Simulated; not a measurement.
Troubleshooting the program: a failed run on HfC (Fm-3m, 2 atoms in the cell). The aim is a self-consistent single point with DFT, revPBE, plane waves, PAW files made with PBE.

Cell that was meant: a = 3.2078 Å, b = 3.2078 Å, c = 3.2078 Å, α = 60.00°, β = 60.00°, γ = 60.00°.

Part of the input:

Input:
```yaml
  pseudopotentials: { paw: { folder: ./paw }, kind: paw }
scf:
  occupations: { method: fermi_dirac, width: 0.1 eV }
  max_iter: 2
output:
  forces: true
  eigenvalues: true
```

The program printed (abridged):

```
SCF iter   1: F=—  HF=-15985.300494 eV  |F-HF|=—  |Δ(HF+E_count)|=         —  Δρ=9.88e-2  dr2=3.01e0  ethr=3.10e-3  ⟨swp⟩=6.6  Hψ=9907  notcnv=0
all-band conjugate gradients solve this SCF's bands
preconditioner: auto → Kerker (q_TF=auto, 2.845 Å⁻¹)
SCF iter   2: F=—  HF=-15984.670470 eV  |F-HF|=—  |Δ(HF+E_count)|=   6.30e-1  Δρ=3.77e-2  dr2=3.46e-1  ethr=3.10e-3  ⟨swp⟩=5.8  Hψ=7159  notcnv=0
Error: did not converge after 2 iterations: dr2 = 3.46e-1 (threshold 1.00e-7), under the density mixer `msr1`, which `scf.mixing.algorithm: auto` chose by the deck's other keys (type `scf.mixing.algorithm: msr1` to keep it); raise `scf.max_iter`, which need not help a stalled SCF, or adjust the mixing (`scf.mixing`) or, under a smearing, its width (`scf.occupations.width`, in either direction: another width is another result); this SCF holds its density and magnetisation to the symmetry operations that it keeps, and cannot end on a state that breaks one of them: if the state sought breaks one, re-run with `crystal.symmetry.detect: false`, without `crystal.symmetry.time_reversal: [...]
```

### Question
Find the mistake and give the fix.

### Answer
The fault is an iteration limit that is too low. The loop is cut before its threshold is met, so whatever is printed at the end is not self-consistent. To fix it, raise the limit, or leave it to the default. The run ended unconverged after 2 iterations.

The sound input it was made from differs as follows (other fixes are possible):
```diff
-  max_iter: 2
```

With that input, the run converged in 8 iterations: free energy E − TS (on the zero of these files) -15984.6098 eV; Fermi level (on the code's own zero) 20.23 eV; pressure 23.64 GPa (DFT, revPBE, plane waves, PAW files made with PBE).

On the sound input: the starting cell comes from a database of computed structures (which also holds hypothetical and non-ambient phases and stackings), without a prior relaxation at this level. Its lattice was rescaled by a random factor within 2.5 % of one. With a pressure of about 24 GPa the cell is away from its equilibrium volume at this level. The program's pressure includes its estimate of the finite-basis (Pulay) stress.
